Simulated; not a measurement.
Start of a relaxation of a bare Cu wire along [100], 9 atoms a period:

```xyz
9
Lattice="15.0000 0.0000 0.0000 0.0000 15.0000 0.0000 0.0000 0.0000 3.6300" Properties=species:S:1:pos:R:3 pbc="T T T"
Cu     5.6850     5.6850     0.0000
Cu     5.6850     7.5000     1.8150
Cu     5.6850     9.3150     0.0000
Cu     7.5000     5.6850     1.8150
Cu     7.5000     7.5000     0.0000
Cu     7.5000     9.3150     1.8150
Cu     9.3150     5.6850     0.0000
Cu     9.3150     7.5000     1.8150
Cu     9.3150     9.3150     0.0000
```

All values below come from PBE (plane waves to 420 eV, PAW). Mesh 1×1×18. No spin polarisation. One-dimensional cell, images about 11 Å apart. An idealised model, cut from the bulk lattice. Fermi–Dirac width 0.05 eV. Atoms and the period are free.

Problem. What does it relax into, and how much energy is released?

Solution. The free energy falls by 1.904 eV a period.

```xyz
9
Lattice="15.0000 0.0000 0.0000 0.0000 15.0000 0.0000 0.0000 0.0000 2.4882" Properties=species:S:1:pos:R:3 pbc="T T T"
Cu     5.4044     5.4044     0.0000
Cu     5.2487     7.5000     1.2441
Cu     5.4044     9.5956     0.0000
Cu     7.5000     5.2487     1.2441
Cu     7.5000     7.5000     0.0000
Cu     7.5000     9.7513     1.2441
Cu     9.5956     5.4044     0.0000
Cu     9.7513     7.5000     1.2441
Cu     9.5956     9.5956     0.0000
```
